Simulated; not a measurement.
Base system: SnS in the GeS type structure (space group Pnma, No. 62; a = 10.9116 Å, b = 3.9534 Å, c = 4.1121 Å).

Structures relaxed with PBEsol-D3(BJ) (PAW; 420 eV plane waves; scalar-relativistic without spin-orbit coupling).

Base:

Simulated powder pattern, Cu Kα1, λ = 1.54056 Å (kinematic, ideal powder, no thermal factors, no anomalous dispersion; the 14 strongest lines at most, above 2 %, up to 2θ = 90°):

| 2θ (°) | I/Imax (%) | hkl |
|---|---|---|
| 23.10 | 38 | (101) |
| 27.13 | 34 | (201) |
| 27.85 | 63 | (210) |
| 31.36 | 32 | (011) |
| 32.44 | 100 | (111) |
| 32.80 | 60 | (400) |
| 40.16 | 55 | (311) |
| 44.82 | 15 | (102) |
| 45.87 | 25 | (020) |
| 46.02 | 20 | (411) |
| 50.70 | 18 | (112) |
| 50.98 | 13 | (302) |
| 52.79 | 19 | (511) |
| 57.53 | 23 | (420) |

Now apply this change: every Sn is replaced by Sb; the structure is relaxed again.

Task: How do the reflections move or split?

Result: 
Simulated powder pattern, Cu Kα1, λ = 1.54056 Å (kinematic, ideal powder, no thermal factors, no anomalous dispersion; the 14 strongest lines at most, above 2 %, up to 2θ = 90°):

```tsv
2θ (°)	I/Imax (%)	hkl
21.67	53	(101)
25.79	45	(201)
30.44	71	(210)
32.25	90	(400)
32.89	69	(011)
33.90	100	(111)
41.15	55	(311)
41.74	43	(102)
46.73	48	(411)
48.01	28	(302)
49.69	21	(112)
52.92	22	(020)
53.22	25	(511)
63.34	24	(420)
```

The indices refer to each structure's own conventional cell; one index is shown for lines that coincide.

Whether these cells are dynamically stable was not tested. As relaxed here, SbS is a hypothetical phase, not in the database extracts checked. The final runs are not spin-polarised. SbS changed shape or symmetry markedly on relaxing and may have left the parent's structure type.
